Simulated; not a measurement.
## hexagonal Ge2Sb2Te5 (Kooi stacking): the defect Ge vacancy (V_Ge)

Level of theory: PBE-D3(BJ), PAW (plane waves to 420 eV). Details: 81-site cell; 2×2×2 Γ-centred k-points; start: the Ge site; no spin–orbit coupling; the functional closes the host's gap; finite-size errors of tenths of an eV.

Neighbours after relaxation, in Å: of the emptied site: Te 2.93, Te 2.93, Te 2.93, Te 2.96, Te 2.96, Te 2.96.

Formation energies E_f are those of the neutral cell. They are taken against elemental germanium (Δμ(Ge) = 0.00 eV). Competing phases such as GeTe were not considered; where they hold the chemical potential of Ge below that of the element, as under Te-rich conditions, the vacancy costs less.

```csv
charge,moment (μB),point group,largest move off a lattice site (Å),"E_f, against elemental Ge (eV)"
0,not spin-polarised,C3v,0.14,0.34
```

Point groups are those of the whole cell at tolerances of 0.03 and 0.1 Å ("near" where only the looser one holds); none is given for unsettled states.

All states together cost roughly 120 core-minutes.
